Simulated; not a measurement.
## A computed series for SnSe2: response to strain

Consider SnSe2 in the CdI2 type structure (space group P-3m1, No. 164; a = 3.840 Å, c = 6.006 Å; layered, stacked along the Cartesian z axis). Axes: x lies along a and z along c of the hexagonal cell.

Strains are applied to the cell and any free atomic positions relax; under biaxial strain the out-of-plane vector relaxes too.

Calculations: unnamed code, PBE-D3(BJ), PAW, cutoff 420 eV, spin-orbit coupling left out.

Notes on the quantities. pressure: mean of the normal stresses, compression positive.

```csv
change,smallest direct gap,volume per atom,pressure,gap character
base,0.82 eV,25.57 Å³,0.0 kbar,"indirect, K–Γ (79 % along) → k = (0, 0.400, 1/3) in the run's primitive reciprocal basis"
"biaxial strain −3.68 %, plane normal [001], relaxed out of plane",1.10 eV,24.57 Å³,32.9 kbar,"indirect, k = (0, 0.100, 0.167) in the run's primitive reciprocal basis → L–M (17 % along)"
"biaxial strain +0.97 %, plane normal [001], relaxed out of plane",0.58 eV,25.76 Å³,-6.8 kbar,"indirect, K–Γ (79 % along) → k = (0, 0.400, -1/3) in the run's primitive reciprocal basis"
"biaxial strain +2.44 %, plane normal [001], relaxed out of plane",0.22 eV,25.95 Å³,-15.3 kbar,"indirect, K–Γ (79 % along) → k = (0, 0.400, -1/3) in the run's primitive reciprocal basis"
"biaxial strain +3.65 %, plane normal [001], relaxed out of plane",–,25.98 Å³,-2.1 GPa,–
isotropic strain −5.42 %,–,21.63 Å³,10.2 GPa,–
isotropic strain −1.14 %,0.95 eV,24.70 Å³,15.2 kbar,"indirect, K–Γ (79 % along) → k = (0, 0.400, 1/3) in the run's primitive reciprocal basis"
uniaxial strain ε_yy = +1.69 %,0.67 eV,26.00 Å³,-8.0 kbar,"indirect, Γ–C (21 % along) → k = (0.400, 0, -1/3) in the run's primitive reciprocal basis"
uniaxial strain ε_yy = +3.63 %,0.51 eV,26.50 Å³,-16.1 kbar,"indirect, Γ–C (21 % along) → k = (0.400, 0, -1/3) in the run's primitive reciprocal basis"
tensor shear ε_xz = +0.87 %,0.82 eV,25.57 Å³,0.2 kbar,"indirect, k = (0.100, 0.100, 0) in the run's primitive reciprocal basis → k = (0.400, 0, -1/3) in the run's primitive reciprocal basis"
```

A case with no gap was solved on a k-mesh chosen for an insulator, which is coarse for it. Stability against distortions was not tested. All final runs are without spin polarisation. A zero or small gap of SnSe2 under biaxial strain +0.97 %, plane normal [001], relaxed out of plane, SnSe2 under biaxial strain +2.44 %, plane normal [001], relaxed out of plane, SnSe2 under biaxial strain +3.65 %, plane normal [001], relaxed out of plane and SnSe2 under isotropic strain −5.42 % can be the functional's error rather than a property of the material. k-point labels follow each cell's own Brillouin zone.
